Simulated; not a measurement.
Base system: PbI2 in the CdI2 type structure (space group P-3m1, No. 164; a = 4.560 Å, c = 7.054 Å).

Calculations: r2SCAN+rVV10 (plane waves to 500 eV, PAW, spin-orbit coupling left out).

Carriers are added at fixed cell with a uniform background; the Fermi–Dirac width is that of 300 K.

One change was made to it. Results:

The Fermi level relative to the doped band's edge (positive inside the band; to 0.05 eV) is +0.15 eV; the gap between the host's bands goes up by 0.04 eV to 2.62 eV; the gap character stays direct at A.

### Question
What was done to the base?
(A) electrons 2.0×10^21 cm⁻³
(B) holes 1.0×10^21 cm⁻³
(C) electrons 1.0×10^21 cm⁻³

### Answer
B, holes 1.0×10^21 cm⁻³. For comparison, the Fermi level from band edge in the other runs: electrons 2.0×10^21 cm⁻³ gives +0.60 eV; electrons 1.0×10^21 cm⁻³ gives +0.45 eV.

Charged cell with a jellium background: band edges are those of the host's band count, energies are not comparable with the neutral cell, and many-body gap narrowing is missing. Spin-orbit coupling, missing from the scalar runs, can matter with I and Pb. Stability against distortions was not tested.

The program is a code for electronic structure.
